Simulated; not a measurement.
Input for WSe2 on TaS2 (TaS2 trigonal-prismatic (1H); WSe2 trigonal-prismatic (1H); facing atoms over hollows or bridges; layers strained to one cell):

Input:
```yaml
crystal:
  lattice:
    - [3.312845035, 0.0, 0.0]
    - [-1.656422518, 2.869007959, 0.0]
    - [0.0, 0.0, 27.6]
  atoms:
    - { symbol: S, position: [0.6666667, 0.3333333, 0.326087] }
    - { symbol: Ta, position: [0.3333333, 0.6666667, 0.382971] }
    - { symbol: S, position: [0.6666667, 0.3333333, 0.4398551] }
    - { symbol: Se, position: [0.0, 0.0, 0.5521739] }
    - { symbol: W, position: [0.6666667, 0.3333333, 0.6130435] }
    - { symbol: Se, position: [0.0, 0.0, 0.673913] }
  symmetry: { detect: true }
basis:
  ecutwfc: 420
  ecutrho_ratio: 4
  xc_grid: 2
kpoints:
  mp_grid: { grid: [15, 15, 1] }
hamiltonian:
  xc: pbe
  dispersion: d3bj
  pseudopotentials: { kind: paw }
scf:
  n_extra_bands: 18
  occupations: { method: fermi_dirac, width: 0.05 }
output:
  forces: true
  eigenstates:
    kpoints:
      - [0.0, 0.0, 0]
      - [0.333333, 0.333333, 0]
      - [-0.5, 0.0, 0]
      - [0.166667, 0.166667, 0]
    e_range: [-3, 3.5]
    localisation: true
efield:
  axis: 3
  dipole_correction: true
relax:
  f_tol: 0.012
  max_steps: 80
```

Method: PBE+D3(BJ) (plane waves to 420 eV, PAW). Spin–orbit coupling is left out; the runs are not spin-polarised. Its k-point mesh 15×15×1, Fermi–Dirac width 0.05 eV. A dipole correction is on.

Task: What does the end of the output print (band table and long remarks left out, numbers rounded to eight decimals)?

Result: 
```
SCF converged after 6 iterations
Free energy (F): -33066.429207 eV
Harris-Foulkes:  -33066.429207 eV  (|F-HF|=2.26e-10)
Internal energy: -33066.407529 eV  (E = F + TS)
E sigma→0 (E₀):  -33066.418368 eV
Entropy (-TS):   -0.021678 eV (-3.613 meV/atom)
Fermi energy:    2.018365 eV
Dipole field:    D = 0.029633 V/Å  (p = 0.042959 e·Å, saw-weighted, corrected)
Work function:   Φ+ = 5.1386 eV   Φ− = 5.9564 eV
Levels:          The Fermi level and band energies are counted from a zero that moves with the ramp; work functions are not
--- Per-component energies (eV) ---
  E_band       = -1708.258816
  E_kinetic    = 1269.284359
  E_local      = -86640.921720  (includes V_loc(G=0)·N_el)
  E_nonlocal   = -1118.590755
  E_hartree    = 42705.538583
  E_xc         = -889.500026
  E_vxc        = -816.071298  (∫ρ·V_xc dr)
  E_paw        = -21982.924117  (= ΣΔE_a)
  E_vpaw       = 188.764503  (= ΣTr[D̂ρ^β])
  E_aug_tail   = -0.001085  (compensation charges beyond the density's cutoff)
  E_efield     = 0.000636  (sawtooth field / dipole correction)
  E_vefield    = -1.786436  (∫n·V_field dr)
  E_ewald      = 33592.959057
  E_disp       = -2.252462  (pairwise vdW)
  E_smearing   = -0.021678  (= −TS)
  E_closure    = 0.000000  (closes the sum)
  Σ components = -33066.429207   (vs F -33066.429207, Δ=0.00e0)
--- Forces (eV/Å), atoms counted from 1 ---
  atom   1  S      0.00000000    0.00000000     0.00112174
  atom   2  Ta     0.00000000    0.00000000    -0.00242062
  atom   3  S      0.00000000    0.00000000     0.00294082
  atom   4  Se     0.00000000     0.00000000     0.00392641
  atom   5  W     0.00000000     0.00000000     0.00507807
  atom   6  Se     0.00000000    0.00000000    -0.01065891
  max |Σ_I F_I| component: 1.25e-5 eV/Å
--- Relaxed structure (5 steps of the walk, 5 accepted, 0 SCFs on fresh bases) ---
  F+E_penalty+E_count = -33066.42920700 eV   max|allowed force component| = 1.066e-2 eV/Å
  atoms:
    - { symbol: S, position: [0.66666667, 0.33333333, 0.33047536] }
    - { symbol: Ta, position: [0.33333333, 0.66666667, 0.38731451] }
    - { symbol: S, position: [0.66666667, 0.33333333, 0.44386340] }
    - { symbol: Se, position: [0.0, 0.0, 0.54815935] }
    - { symbol: W, position: [0.66666667, 0.33333333, 0.60876864] }
    - { symbol: Se, position: [0.0, 0.0, 0.66946224] }
```

Cost: very roughly 2.9 core-minutes.
